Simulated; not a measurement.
**(PbZrO3)8/(KTaO3)1 cubic perovskite (001) superlattice on PbZrO3 (PbZrO3 held in this type, which need not be the stable form; untilted, as the cell's symmetry holds it, where a distortion can lie lower; ending in P4mm with a mean c/a of 1.01, so no longer cubic)**

A (001) superlattice of 8 unit cells of PbZrO3 and 1 of KTaO3 (both in the cubic perovskite type), in-plane lattice that of PbZrO3; the cell holds Pb8O27Zr8K1Ta1 (PbZrO3 held in this type, which need not be the stable form; untilted, as the cell's symmetry holds it, where a distortion can lie lower; ending in P4mm with a mean c/a of 1.01, so no longer cubic).

Calculation: PBE (plane waves to 420 eV, PAW). Spin–orbit coupling is left out; the runs are not spin-polarised; with elements this heavy it can move edges by tenths of an eV. Its k-point mesh 9×9×1, Fermi–Dirac width 0.05 eV.

| Item | Value |
|---|---|
| period | 38.18 Å |
| in-plane lattice vector | 4.186 Å |
| strain of bulk KTaO3 held on this lattice, in plane and along the normal | +4.02 %, then -1.31 % |

```yaml
crystal:
  lattice:
    - [4.18638, 0.00000, 0.00000]
    - [0.00000, 4.18638, 0.00000]
    - [0.00000, 0.00000, 38.18066]
  atoms:
    - { symbol: Pb, position: [0.00000, 0.00000, 0.00852] }
    - { symbol: O, position: [0.50000, 0.50000, 0.99784] }
    - { symbol: Zr, position: [0.50000, 0.50000, 0.05829] }
    - { symbol: O, position: [0.50000, 0.00000, 0.04984] }
    - { symbol: O, position: [0.00000, 0.50000, 0.04984] }
    - { symbol: Pb, position: [0.00000, 0.00000, 0.12218] }
    - { symbol: O, position: [0.50000, 0.50000, 0.11018] }
    - { symbol: Zr, position: [0.50000, 0.50000, 0.17001] }
    - { symbol: O, position: [0.50000, 0.00000, 0.16229] }
    - { symbol: O, position: [0.00000, 0.50000, 0.16229] }
    - { symbol: Pb, position: [0.00000, 0.00000, 0.23433] }
    - { symbol: O, position: [0.50000, 0.50000, 0.22212] }
    - { symbol: Zr, position: [0.50000, 0.50000, 0.28196] }
    - { symbol: O, position: [0.50000, 0.00000, 0.27431] }
    - { symbol: O, position: [0.00000, 0.50000, 0.27431] }
    - { symbol: Pb, position: [0.00000, 0.00000, 0.34631] }
    - { symbol: O, position: [0.50000, 0.50000, 0.33408] }
    - { symbol: Zr, position: [0.50000, 0.50000, 0.39392] }
    - { symbol: O, position: [0.50000, 0.00000, 0.38628] }
    - { symbol: O, position: [0.00000, 0.50000, 0.38628] }
    - { symbol: Pb, position: [0.00000, 0.00000, 0.45827] }
    - { symbol: O, position: [0.50000, 0.50000, 0.44604] }
    - { symbol: Zr, position: [0.50000, 0.50000, 0.50587] }
    - { symbol: O, position: [0.50000, 0.00000, 0.49824] }
    - { symbol: O, position: [0.00000, 0.50000, 0.49824] }
    - { symbol: Pb, position: [0.00000, 0.00000, 0.57023] }
    - { symbol: O, position: [0.50000, 0.50000, 0.55800] }
    - { symbol: Zr, position: [0.50000, 0.50000, 0.61783] }
    - { symbol: O, position: [0.50000, 0.00000, 0.61019] }
    - { symbol: O, position: [0.00000, 0.50000, 0.61019] }
    - { symbol: Pb, position: [0.00000, 0.00000, 0.68218] }
    - { symbol: O, position: [0.50000, 0.50000, 0.66996] }
    - { symbol: Zr, position: [0.50000, 0.50000, 0.72980] }
    - { symbol: O, position: [0.50000, 0.00000, 0.72215] }
    - { symbol: O, position: [0.00000, 0.50000, 0.72215] }
    - { symbol: Pb, position: [0.00000, 0.00000, 0.79402] }
    - { symbol: O, position: [0.50000, 0.50000, 0.78192] }
    - { symbol: Zr, position: [0.50000, 0.50000, 0.84172] }
    - { symbol: O, position: [0.50000, 0.00000, 0.83420] }
    - { symbol: O, position: [0.00000, 0.50000, 0.83420] }
    - { symbol: K, position: [0.00000, 0.00000, 0.89810] }
    - { symbol: O, position: [0.50000, 0.50000, 0.89391] }
    - { symbol: Ta, position: [0.50000, 0.50000, 0.94834] }
    - { symbol: O, position: [0.50000, 0.00000, 0.94677] }
    - { symbol: O, position: [0.00000, 0.50000, 0.94677] }
```
